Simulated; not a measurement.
(Si)2/(ZnS)16 zinc blende (110) superlattice on Si

A (110) superlattice of 2 layers of Si and 16 of ZnS (both in the zinc blende type), in-plane lattice that of Si; the cell holds Si4Zn16S16.

Method: PBE (plane waves to 420 eV, PAW). Scalar-relativistic, without spin–orbit coupling; PBE gaps are too small against experiment. Its k-point mesh 6×5×1, Fermi–Dirac width 0.01 eV.

* **period**: 34.59 Å
* **in-plane lattice vector**: 3.869 Å
* **strain of bulk ZnS held on this lattice, in plane and along the normal**: +0.52 and +0.44 %, then -0.33 %
* **PBE gap of the superlattice over the mesh and listed points off it**: 1.10 eV

```yaml
crystal:
  lattice:
    - [3.86904, 0.00000, 0.00000]
    - [0.00000, 5.46735, 0.00000]
    - [0.00000, 0.00000, 34.58559]
  atoms:
    - { symbol: Si, position: [0.00000, 0.95128, 0.00041] }
    - { symbol: Si, position: [0.50000, 0.19783, 0.00074] }
    - { symbol: Si, position: [0.50000, 0.45128, 0.05545] }
    - { symbol: Si, position: [0.00000, 0.69783, 0.05512] }
    - { symbol: Zn, position: [0.00000, 0.97817, 0.10800] }
    - { symbol: S, position: [0.50000, 0.24811, 0.11214] }
    - { symbol: Zn, position: [0.50000, 0.51345, 0.16752] }
    - { symbol: S, position: [0.00000, 0.75907, 0.16775] }
    - { symbol: Zn, position: [0.00000, 0.00953, 0.22304] }
    - { symbol: S, position: [0.50000, 0.25789, 0.22258] }
    - { symbol: Zn, position: [0.50000, 0.50924, 0.27820] }
    - { symbol: S, position: [0.00000, 0.75778, 0.27843] }
    - { symbol: Zn, position: [0.00000, 0.00909, 0.33387] }
    - { symbol: S, position: [0.50000, 0.25781, 0.33371] }
    - { symbol: Zn, position: [0.50000, 0.50910, 0.38920] }
    - { symbol: S, position: [0.00000, 0.75775, 0.38931] }
    - { symbol: Zn, position: [0.00000, 0.00917, 0.44476] }
    - { symbol: S, position: [0.50000, 0.25782, 0.44470] }
    - { symbol: Zn, position: [0.50000, 0.50913, 0.50017] }
    - { symbol: S, position: [0.00000, 0.75780, 0.50022] }
    - { symbol: Zn, position: [0.00000, 0.00913, 0.55569] }
    - { symbol: S, position: [0.50000, 0.25780, 0.55565] }
    - { symbol: Zn, position: [0.50000, 0.50917, 0.61110] }
    - { symbol: S, position: [0.00000, 0.75782, 0.61116] }
    - { symbol: Zn, position: [0.00000, 0.00910, 0.66666] }
    - { symbol: S, position: [0.50000, 0.25775, 0.66656] }
    - { symbol: Zn, position: [0.50000, 0.50909, 0.72199] }
    - { symbol: S, position: [0.00000, 0.75781, 0.72215] }
    - { symbol: Zn, position: [0.00000, 0.00924, 0.77767] }
    - { symbol: S, position: [0.50000, 0.25778, 0.77743] }
    - { symbol: Zn, position: [0.50000, 0.50953, 0.83282] }
    - { symbol: S, position: [0.00000, 0.75789, 0.83328] }
    - { symbol: Zn, position: [0.00000, 0.01345, 0.88835] }
    - { symbol: S, position: [0.50000, 0.25907, 0.88811] }
    - { symbol: Zn, position: [0.50000, 0.47817, 0.94786] }
    - { symbol: S, position: [0.00000, 0.74811, 0.94372] }
```
